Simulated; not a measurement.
cubic perovskite BaHfO3, (001) cell, strained to KTaO3 (untilted and non-polar, as the cell's symmetry holds it, where a distortion can lie lower; ending in P4/mmm with a mean c/a of 1.07, so no longer cubic; held in plane at the lattice of KTaO3): strain -4.32 and -4.32 % in plane, +2.53 % along the normal after relaxing.

```yaml
crystal:
  lattice:
    - [4.02460, 0.00000, 0.00000]
    - [0.00000, 4.02460, 0.00000]
    - [0.00000, 0.00000, 4.31277]
  atoms:
    - { symbol: Ba, position: [0.00000, 0.00000, 0.00000] }
    - { symbol: O, position: [0.50000, 0.50000, 0.00000] }
    - { symbol: Hf, position: [0.50000, 0.50000, 0.50000] }
    - { symbol: O, position: [0.50000, 0.00000, 0.50000] }
    - { symbol: O, position: [0.00000, 0.50000, 0.50000] }
```

Levels used, each named beside its values: PBE (plane waves to 420 eV, PAW); r2SCAN (plane waves to 500 eV, PAW); PBE with spin-orbit coupling (plane waves to 420 eV, PAW); HSE06 (plane waves to 420 eV, PAW); HSE06 with spin-orbit coupling (plane waves to 420 eV, PAW). Geometries and values that name no level are of the first. Values not marked SOC have no spin–orbit coupling; PBE gaps are too small against experiment. Its k-point mesh 8×8×7, Fermi–Dirac width 0.01 eV. HSE06 ran on meshes of its own (5×5×5, 4×4×4); its edges and gaps are taken over the mesh and over extra points off it, mostly where PBE has its edges.

All levels ran on one geometry.

```csv
level,mesh,gap (eV),valence edge over the mean potential (eV),conduction edge (eV)
PBE,8×8×7,3.54,4.75,8.29
r2SCAN,8×8×7,4.08,4.41,8.48
HSE06,5×5×5,5.07,3.67,8.74
PBE+SOC,8×8×7,3.41,4.80,8.20
HSE06+SOC,4×4×4,5.00,3.67,8.67
```
